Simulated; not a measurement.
**Mg2Ge, response to strain**

The parent structure is Mg₂Ge in the anti-fluorite structure (space group Fm-3m, No. 225; a = 6.367 Å). Axes: x, y, z lie along the cube axes.

Strains are applied to the cell and any free atomic positions relax; under stress the whole cell relaxes.

Method: r2SCAN, PAW, 500 eV (without spin-orbit coupling).

```tsv
variant	electron mass	volume per atom	band gap
base	0.53 mₑ along k, 0.19 mₑ across (at X)	21.51 Å³	0.44 eV
isotropic strain −5.76 %	0.54 mₑ along k, 0.18 mₑ across (at X)	18.00 Å³	0.27 eV
isotropic strain −3.12 %	0.54 mₑ along k, 0.18 mₑ across (at X)	19.56 Å³	0.36 eV
isotropic strain −1.25 %	0.53 mₑ along k, 0.19 mₑ across (at X)	20.71 Å³	0.41 eV
isotropic strain −0.76 %	0.53 mₑ along k, 0.19 mₑ across (at X)	21.02 Å³	0.42 eV
uniaxial strain ε_zz = +0.44 %	0.53 mₑ along k, 0.19 mₑ across (at X)	21.61 Å³	0.43 eV
uniaxial stress, 1 GPa tension along z	0.53 mₑ along k, 0.19 mₑ across (at X)	21.64 Å³	0.41 eV
uniaxial stress, 8 GPa tension along x	0.22 mₑ along x, 0.50 mₑ along y, 0.19 mₑ along z (at X)	22.74 Å³	0.22 eV
uniaxial stress, 3 GPa tension along z	0.52 mₑ along x, 0.19 mₑ along y, 0.20 mₑ along z (at X)	21.92 Å³	0.36 eV
uniaxial stress, 5 GPa tension along z	0.51 mₑ along x, 0.19 mₑ along y, 0.21 mₑ along z (at X)	22.22 Å³	0.31 eV
```

Effective masses come from finite differences of ±0.01 Å⁻¹. Along k means along the line from Γ to the band edge. Stability under load was not tested beyond the relaxation. The zero or small gap of Mg2Ge under isotropic strain −5.76 % and Mg2Ge under uniaxial stress, 8 GPa tension along x can change with the level of theory.
